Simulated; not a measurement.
Start of a relaxation of antipolar orthorhombic HfO2 strained to silicon (strained as in a stack):

```
CELL_PARAMETERS angstrom
      5.47000     0.00000     0.00000
      0.00000    11.60362     0.00000
      0.00000    -2.36422     4.48312
ATOMIC_POSITIONS crystal
  Hf 0.53560 0.88433 0.13049
  Hf 0.46440 0.11567 0.86951
  Hf 0.03560 0.11567 0.36951
  Hf 0.96440 0.88433 0.63049
  Hf 0.46440 0.61567 0.36182
  Hf 0.53560 0.38433 0.63818
  Hf 0.96440 0.38433 0.13818
  Hf 0.03560 0.61567 0.86182
  O  0.73851 0.52255 0.52502
  O  0.26149 0.47745 0.47497
  O  0.23851 0.47745 0.97497
  O  0.76149 0.52255 0.02502
  O  0.26149 0.97745 0.47993
  O  0.73851 0.02255 0.52007
  O  0.76149 0.02255 0.02007
  O  0.23851 0.97745 0.97993
  O  0.37293 0.71087 0.08619
  O  0.62707 0.28913 0.91381
  O  0.87293 0.28913 0.41381
  O  0.12707 0.71087 0.58619
  O  0.62707 0.78913 0.66446
  O  0.37293 0.21087 0.33554
  O  0.12707 0.21087 0.83555
  O  0.87293 0.78913 0.16446
```

Computed with PBE (plane waves to 420 eV, PAW). No spin–orbit coupling. Its k-point mesh 5×3×6, Fermi–Dirac width 0.01 eV.

Held fixed: cell quantities a, b, gamma; free forces relaxed under 0.02 eV/Å.

**Question.** What does it relax into, and how much energy is released?

**Answer.** The energy falls by 0.074 eV, and the end has space group P2_1/c, which the start had and the run cannot lower.

```
CELL_PARAMETERS angstrom
      5.47000     0.00000     0.00000
      0.00000    11.60348    -0.05777
      0.00000    -2.38651     4.46519
ATOMIC_POSITIONS crystal
  Hf 0.53705 0.88286 0.13028
  Hf 0.46295 0.11714 0.86972
  Hf 0.03705 0.11714 0.36972
  Hf 0.96295 0.88286 0.63028
  Hf 0.46062 0.61484 0.36473
  Hf 0.53938 0.38516 0.63527
  Hf 0.96062 0.38516 0.13527
  Hf 0.03938 0.61484 0.86473
  O  0.73720 0.52108 0.52506
  O  0.26280 0.47892 0.47494
  O  0.23720 0.47892 0.97494
  O  0.76280 0.52108 0.02506
  O  0.26150 0.97989 0.47778
  O  0.73850 0.02011 0.52222
  O  0.76150 0.02011 0.02222
  O  0.23850 0.97989 0.97778
  O  0.37181 0.71192 0.09143
  O  0.62819 0.28808 0.90857
  O  0.87181 0.28808 0.40857
  O  0.12819 0.71192 0.59143
  O  0.63116 0.78661 0.66364
  O  0.36884 0.21339 0.33636
  O  0.13116 0.21339 0.83636
  O  0.86884 0.78661 0.16364
```
